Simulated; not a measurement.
Results of PBEsol (plane waves, PAW) for Mo₂C (Pbcn, No. 60).

Numerical settings: plane-wave cutoff 520 eV, 12×10×12 k mesh (along the axes of the cell as run), Fermi–Dirac smearing of a width set by the program, no spin polarisation, scalar-relativistic PAW data made under PBE.

Computed at the level's own relaxed cell.

Hill averages of the elastic tensor: K = 315.4 GPa, G = 161.9 GPa. Volume 12.197 Å³/atom, mean atomic mass 67.964 u.

Task: Work out the density, the sound velocities of a polycrystal and the elastic Debye temperature at this level.

Result: ρ = 1.66054 × 67.964/12.197 = 9.253 g/cm³. v_l = √[(K + 4G/3)/ρ] = 7.577 km/s and v_t = √(G/ρ) = 4.183 km/s. The mean follows from 3/v_m³ = 1/v_l³ + 2/v_t³: v_m = 4.661 km/s. Θ_D = (ħ/k_B) v_m (6π²/V)^(1/3) = 76.38 K Å s/km × 4.661 × 1.6933 Å⁻¹ = 603 K, counting all atoms of the cell.

The program is a code for electronic structure.
